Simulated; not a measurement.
The parent structure is PbTiO₃ in the cubic perovskite structure (space group Pm-3m, No. 221; a = 3.9355 Å).

The values are results of r2SCAN (PAW; 500 eV plane waves; no SOC), earlier PAW set, not measurements.

For the base:

```
Quantity                         Result
-----------------------------  --------
Pressure                       0.0 kbar
Width of the top valence band   1.31 eV
```

The change: an isotropic linear strain of +0.43 %, atoms relaxed at fixed cell.

Estimate the effect on the pressure.

The pressure goes from zero to -24.1 kbar.

What does the calculation give for the width of the top valence band after the change?

The width of the top valence band drops by 0.043 eV, from 1.31 eV to 1.26 eV.

With Pb present, leaving out spin-orbit coupling can change the band edges. The levels and masses belong to the bands next to the band gap. Whether these cells are dynamically stable was not tested. All final runs are without spin polarisation. Many cubic perovskites are stable only at high temperature; tilts and polar distortions were not tested. This is not the structure that PbTiO3 has at room temperature and ambient pressure.
